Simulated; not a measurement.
Element substitutions in hypothetical cubic perovskite ZrZnO3

Take ZrZnO$_{3}$ in the cubic perovskite structure (space group Pm-3m, No. 221; a = 4.072 Å; Zn on the 12-coordinate A site, Zr on the octahedral B site; a hypothetical phase, not in the database extracts checked) as the base.

Each row replaces one element on all its sites; cell and atoms are relaxed.

All numbers come from PBEsol, PAW, 420 eV (no spin-orbit coupling).

```json
[
 {"change": "base", "lattice parameter a": "4.072 Å", "largest site moment": "0.00 μB"},
 {"change": "Zn → Ta", "lattice parameter a": "4.070 Å", "largest site moment": "1.97 μB"},
 {"change": "O → N", "lattice parameter a": "4.178 Å", "largest site moment": "0.69 μB"},
 {"change": "O → F", "lattice parameter a": "4.271 Å", "largest site moment": "0.44 μB"}
]
```

The magnetic state is the one reached from the starting moments; the real material's order can differ, and small cells can't hold many antiferromagnetic ones. Whether these cells are dynamically stable was not tested. As relaxed here, ZrTaO3, ZrZnN3 and ZrZnF3 are hypothetical phases, not in the database extracts checked. No Hubbard U is applied, and correlation can decide whether such a compound is a metal. Spin-polarised in the final run: ZrTaO3, ZrZnN3 and ZrZnF3; the other runs are not. Many cubic perovskites are stable only at high temperature; tilts and polar distortions were not tested.
